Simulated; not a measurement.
Band offsets of ZnS less Ge at a (110) junction, both in the zinc blende type on the lattice of Ge, plain interfaces, from a 7/7 superlattice relaxed at PBE. Every level ran on that geometry; hybrids on coarser meshes.

Values marked by level come from PBE (plane waves to 420 eV, PAW); HSE06 (plane waves to 420 eV, PAW); HSE06 with spin-orbit coupling (plane waves to 420 eV, PAW). Geometries and values that name no level are of the first. Values not marked SOC have no spin–orbit coupling; PBE gaps are too small against experiment. Its k-point mesh 8×6×1, Fermi–Dirac width 0.01 eV. HSE06 ran on meshes of its own (5×4×5, 4×3×1, 4×3×4, 4×3×5); its edges and gaps are taken over the mesh and over extra points off it, mostly where PBE has its edges.

```tsv
level	valence offset (eV)	conduction offset (eV)	alignment
HSE06	-1.98	+0.22	–
HSE06+SOC	-2.06	+0.20	type I
```

Question: Why is there no PBE row?

Answer: PBE closes the gap, or all but closes it, in a layer or in the superlattice, so band counts don't tell its edges and its line-up can't be trusted.
